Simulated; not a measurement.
Start of a relaxation of (Ca,Sr)Si alloy cell CaSr7Si8 (CrB type start), prepared with a machine-learned potential:

```xyz
16
Lattice="-2.3938 5.6585 -4.0513 2.3938 -5.6585 -4.0513 -7.1815 -5.6586 0.0000" Properties=species:S:1:pos:R:3 pbc="T T T"
Sr    -0.0153    -4.0322    -5.0759
Sr    -2.4091     1.6264    -5.0522
Sr    -4.7699    -4.0312    -1.0000
Sr    -4.7699    -4.0312    -5.0769
Sr    -2.3941    -1.6338    -3.0385
Ca    -2.3953    -1.5598    -7.0897
Sr    -4.7808    -7.2695    -3.0385
Sr    -7.1862    -1.6174    -3.0385
Si    -0.0343    -0.7137    -5.0751
Si    -0.0343    -0.7137    -1.0018
Si    -2.3629    -6.3668    -5.0657
Si    -4.7566    -0.7083    -5.0625
Si    -2.3778    -4.9840    -3.0385
Si    -4.7902     0.7110    -3.0385
Si    -7.2060    -4.9707    -7.0897
Si    -7.1694    -4.9741    -3.0385
```

Method: PBE (plane waves to 420 eV, PAW). Scalar-relativistic, without spin–orbit coupling. Its k-point mesh 5×5×4, Fermi–Dirac width 0.05 eV.

Held fixed: nothing of the cell; free forces relaxed under 0.03 eV/Å.

Task: What does it relax into, and how much energy is released?

Result: The energy falls by 0.078 eV, and the end has space group Cm, which the start had and the run cannot lower.

```xyz
16
Lattice="-2.3916 5.6636 -4.0238 2.3916 -5.6636 -4.0238 -7.1718 -5.6624 0.0000" Properties=species:S:1:pos:R:3 pbc="T T T"
Sr    -0.0112    -4.0698    -5.0426
Sr    -2.4028     1.5938    -5.0169
Sr    -4.7676    -4.0792    -0.9965
Sr    -4.7676    -4.0792    -5.0392
Sr    -2.3910    -1.6005    -3.0178
Ca    -2.3890    -1.4905    -7.0416
Sr    -4.7883    -7.2508    -3.0178
Sr    -7.1673    -1.5888    -3.0178
Si    -0.0289    -0.7403    -5.0466
Si    -0.0289    -0.7403    -0.9891
Si    -2.3646    -6.4028    -5.0201
Si    -4.7562    -0.7392    -5.0394
Si    -2.3692    -4.9530    -3.0178
Si    -4.7765     0.7363    -3.0178
Si    -7.1915    -4.9401    -7.0416
Si    -7.1737    -4.9550    -3.0178
```
